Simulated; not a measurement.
An input (LDA (PAW; 420 eV plane waves; no spin-orbit coupling)):

Input:
```yaml
crystal:
  lattice:
    - [3.934563336, 0, 0]
    - [0, 3.934563336, 0]
    - [0, 0, 3.934563336]
  atoms:
    - { symbol: Ba, position: [0, 0, 0] }
    - { symbol: Ti, position: [0.5, 0.5, 0.5] }
    - { symbol: O, position: [0.5, 0, 0.5] }
    - { symbol: O, position: [0, 0.5, 0.5] }
    - { symbol: O, position: [0.5, 0.5, 0] }
basis: { ecutwfc: 420, ecutrho_ratio: 4, xc_grid: 2, fft_grid_basis: typed }
kpoints: { mp_grid: { grid: [8, 8, 8] } }
hamiltonian:
  xc: lda
  dispersion: none
  pseudopotentials: { kind: paw }
scf: { occupations: { method: fermi_dirac, width: 0.05 } }
relax: { f_tol: 0.01, max_steps: 60, cell: { stress_tol: 0.02, p_target: 0.3 } }
output: { forces: true, stress: true }
checkpoint: { write: state.ck, write_every: 1000 }
```

Question: Which symmetry and how many k-points will the program report, and about how many plane waves at Γ?

Answer: Space group Pm-3m (ITA 221) with 48 operations, k-points 35 of 512, and 1213 plane waves at Γ.

Load acts through the strain it causes; cell and atoms are relaxed under it. Whether these cells are dynamically stable was not tested. The final runs are not spin-polarised. The cell was made from BaTiO3 in the cubic perovskite structure (space group Pm-3m, No. 221) by this change: pressure 0.3 GPa. Many cubic perovskites are stable only at high temperature; tilts and polar distortions were not tested. This is not the structure that BaTiO3 has at room temperature and ambient pressure.
